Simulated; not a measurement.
The structure below was relaxed with DFT with r2SCAN, PAW potentials and a 500 eV plane-wave cutoff, no SOC, at pressure 4.5 GPa.

```xyz
5
Lattice="3.9538 0.0000 0.0000 0.0000 3.9538 0.0000 0.0000 0.0000 4.0240" Properties=species:S:1:pos:R:3 pbc="T T T"
Nb     1.9769     1.9769     1.7949
K      0.0000     0.0000     3.7460
O      1.9769     1.9769     3.6585
O      1.9769     0.0000     1.6495
O      0.0000     1.9769     1.6495
```

Q: Find the space group and the Wyckoff positions.

A: Space group P4mm (No. 99); a = b = 3.9538 Å, c = 4.0240 Å, α = β = γ = 90.00°

```
atom  site  symmetry       x       y       z
----  ----  --------  ------  ------  ------
Nb      1b       4mm  0.5000  0.5000  0.4461
K       1a       4mm  0.0000  0.0000  0.9309
O       1b       4mm  0.5000  0.5000  0.9092
O       2c      2mm.  0.0000  0.5000  0.4099
```

Q: Describe the coordination.

A: The crystal has 5 atoms in its conventional cell. Cell: a = b = 3.954 Å, c = 4.024 Å, α = β = γ = 90.00°. Nb has 1 O at 1.864 Å and 4 O at 1.982 Å and 1 O at 2.160 Å (octahedral). K has 12 O at 2.761–2.882 Å (cuboctahedral). O1 sees 1 Nb at 1.864 Å and 1 Nb at 2.160 Å and 4 K at 2.797 Å (octahedral). O2 is coordinated by 2 Nb at 1.982 Å and 4 K at 2.761–2.882 Å (octahedral). (Neighbours: up to the widest gap in distance over summed covalent radii, below 1.35, at either atom; cation-cation and far metal-metal contacts left out.)

Load acts through the strain it causes; cell and atoms are relaxed under it. Stability against distortions was not tested. The cell was made from KNbO₃ (space group P4mm, No. 99) by this change: pressure 4.5 GPa. This is not the structure that KNbO3 has at room temperature and ambient pressure.
